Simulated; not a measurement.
Start from Rh in the fcc (Cu type) structure (space group Fm-3m, No. 225; relaxed with 0.1 eV smearing).

```
CELL_PARAMETERS angstrom
      0.00000     1.91600     1.91600
      1.91600     0.00000     1.91600
      1.91600     1.91600     0.00000
ATOMIC_POSITIONS crystal
  Rh 0.00000 0.00000 0.00000
```

Cartesian axes are those of the cell as printed.

The values are results of PBE (plane waves to 420 eV, PAW, scalar-relativistic without spin-orbit coupling), not measurements.

For the base:

The pressure is 0.0 GPa.

The change: compressive biaxial strain of 1.67 % in the plane normal to [111], as in epitaxy on a mismatched substrate; the out-of-plane cell vector and the atoms relax.

Question: What happens to the energy relative to the base?

Answer: The energy goes up by 15 meV/atom.

Question: Predict the new out-of-plane strain.

Answer: The out-of-plane strain is +0.92 %.

Question: What does the calculation give for the pressure after the change?

Answer: The pressure (mean of the normal stresses, compression positive) goes from zero to 6.9 GPa.

No phonon test of stability was made. All final runs are without spin polarisation.

The program is a quantum-chemistry and plane-wave code.
